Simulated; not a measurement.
A computed series for SnTe: response to strain

Consider SnTe in the rock salt structure (space group Fm-3m, No. 225).

```cif
data_SnTe
_chemical_formula_sum 'Sn1 Te1'
_space_group_name_H-M_alt 'P 1'
_space_group_IT_number 1
_cell_length_a 4.53203
_cell_length_b 4.53203
_cell_length_c 4.53203
_cell_angle_alpha 60.000
_cell_angle_beta 60.000
_cell_angle_gamma 60.000
loop_
_space_group_symop_operation_xyz
  'x, y, z'
loop_
_atom_site_label
_atom_site_type_symbol
_atom_site_fract_x
_atom_site_fract_y
_atom_site_fract_z
_atom_site_occupancy
Sn1 Sn 0.00000 0.00000 0.00000 1
Te1 Te 0.50000 0.50000 0.50000 1
```

Strains are applied to the cell and any free atomic positions relax.

Level of theory: Kohn–Sham DFT with the PBE functional, run with PAW and 420 eV plane waves, no spin-orbit coupling.

Notes on the quantities. energy relative to the base: free energy F.

| isotropic strain (%) | energy relative to the base (meV/atom) |
|---|---|
| -1 | 3.9 |
| -0.5 | 1.0 |
| 0 | 0.0 |
| 0.5 | 0.9 |
| 1 | 3.6 |
| 1.5 | ? |
| 2 | 13.9 |
| 2.5 | 21.4 |
| 3 | 30.4 |

**Question.** Fit ΔE = Aε² + Bε³ (ε in %) to the rows shown and predict the withheld row.

**Answer.** Least squares on the printed values gives A = 3.72 and B = -0.11 meV/atom (largest residual 0.1 meV/atom); this predicts 8.0 meV/atom, and the run gives 8.0 meV/atom, in agreement.

No phonon test of stability was made. All final runs are without spin polarisation.
